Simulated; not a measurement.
**A computed series for InP: response to strain**

Consider InP in the zinc blende structure (space group F-43m, No. 216).

```yaml
crystal:
  lattice:
    - [0.00000, 2.97976, 2.97976]
    - [2.97976, 0.00000, 2.97976]
    - [2.97976, 2.97976, 0.00000]
  atoms:
    - { symbol: In, position: [0.00000, 0.00000, 0.00000] }
    - { symbol: P, position: [0.25000, 0.25000, 0.25000] }
```

Cartesian axes are those of the cell as printed.

Strains are applied to the cell and any free atomic positions relax; under biaxial strain the out-of-plane vector relaxes too.

The values are results of PBE (plane waves to 420 eV, PAW, spin-orbit coupling left out), not measurements.

Candidates:
(a) biaxial strain −2.08 %, plane normal [111], relaxed out of plane
(b) biaxial strain −1.25 %, plane normal [111], relaxed out of plane
(c) biaxial strain −0.42 %, plane normal [111], relaxed out of plane
(d) biaxial strain −1.67 %, plane normal [111], relaxed out of plane
(e) biaxial strain −2.50 %, plane normal [111], relaxed out of plane

Question: Order them by out-of-plane strain, lowest first.

Answer: (c) biaxial strain −0.42 %, plane normal [111], relaxed out of plane (+0.23 %), (b) biaxial strain −1.25 %, plane normal [111], relaxed out of plane (+0.70 %), (d) biaxial strain −1.67 %, plane normal [111], relaxed out of plane (+0.95 %), (a) biaxial strain −2.08 %, plane normal [111], relaxed out of plane (+1.19 %), (e) biaxial strain −2.50 %, plane normal [111], relaxed out of plane (+1.45 %)

Stability against distortions was not tested.

The program is an electronic-structure code.
